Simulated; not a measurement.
## Predicting one run from its neighbours: the energy against the mesh, AlN (R3m, 2 atoms in the cell)

```
AlN
1.0
    0.00000     2.20095     2.20095
    2.20095     0.00000     2.20095
    2.20095     2.20095     0.00000
Al N
1 1
Direct
  0.00656   0.00656   0.00656
  0.25000   0.25000   0.25000
```

Method: PBEsol, default PAW files made with PBE (plane waves).

Base settings: basis.ecutwfc = 30.9 Ry; kpoints.mp_grid.grid = 10 10 10; hamiltonian.xc = pbesol; hamiltonian.pseudopotentials = {kind: paw} (the program's default PAW files); scf.occupations.method = fermi_dirac; scf.occupations.width = 0.0037 Ry.

The last step of the ladder, which sets the zero, is kpoints.mp_grid.grid = 28 28 28.

The starting cell has typed, rounded lattice constants, without a prior relaxation at this level. Its lattice was rescaled by up to half a per cent. One atom was moved a little off its site on purpose.

The meshes are centred on Γ.

In a gapped crystal the sum over the mesh converges exponentially with the size of the supercell that the mesh stands for: ln(ΔF) = a + b·N.

| kpoints.mp_grid.grid | divisions along the first axis | F less the last step's (meV/atom) | ln of it |
|---|---|---|---|
| 3 3 3 | 3 | 103.17 | 4.636 |
| 4 4 4 | 4 | 19.51 | 2.971 |
| 5 5 5 | 5 | 4.22 | 1.440 |
| 6 6 6 | 6 | ? | ? |
| 7 7 7 | 7 | 0.22 | -1.514 |

Task: Fit the line to the 4 rows given and predict the withheld one.

Result: Means: x̄ = 4.7500, ȳ = 1.8833. Σ(x − x̄)(y − ȳ) = -13.39 and Σ(x − x̄)² = 8.750, so b = -1.530 and a = ȳ − b·x̄ = 9.1508; each further division cuts the miss by a factor of 4.6. The largest residual of the fitted rows is 0.075. At x = 6 the line gives -0.029, that is 0.97 meV/atom. The run gave 1.01 meV/atom, a miss of 0.04 meV/atom (4 %). The table is a window of a longer ladder. The rows were chosen because the form fits them, the withheld one included, so this shows the method and is no test of the form.

Left out of this page: 12 runs of the series outside the window shown, repeating another row's setting, or not comparable.

Keys are those of the program.
